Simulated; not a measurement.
HfN under a change: uniaxial strain ε_zz = +2.50 %

Take HfN in the rock salt structure (space group Fm-3m, No. 225; a = 4.5482 Å; relaxed with 0.1 eV smearing) as the base. Axes: x, y, z lie along the cube axes.

One thing is altered: uniaxial strain ε_zz = +2.50 %, all other strain components held at zero, atoms relaxed at fixed cell.

Calculations: PBE, no SOC. Γ-centred 22×22×22 mesh, Fermi–Dirac width 0.1 eV.

| quantity | base | changed | shift |
|---|---|---|---|
| volume per atom | 11.76 Å³ | 12.05 Å³ | +0.29 Å³ |
| shortest interatomic distance | 2.274 Å | 2.274 Å | 0.000 Å |
| energy relative to the base (free energy F) | 0 meV/atom | +12 meV/atom | +12 meV/atom |
| pressure (mean of the normal stresses, compression positive) | 0.0 GPa | -5.8 GPa | -5.8 GPa |
| band gap | zero | zero | – |
| stress (xx, yy, zz, yz, xz, xy; compression positive) | – | (-2.6, -2.6, -12.3, 0.0, 0.0, 0.0) GPa | – |

Final structure:

```
CELL_PARAMETERS angstrom
      0.00000     2.27408     2.33094
      2.27408     0.00000     2.33094
      2.27408     2.27408     0.00000
ATOMIC_POSITIONS crystal
  Hf 0.00000 0.00000 0.00000
  N  0.50000 0.50000 0.50000
```

No phonon test of stability was made. All final runs are without spin polarisation. An odd electron count without spin: HfN.
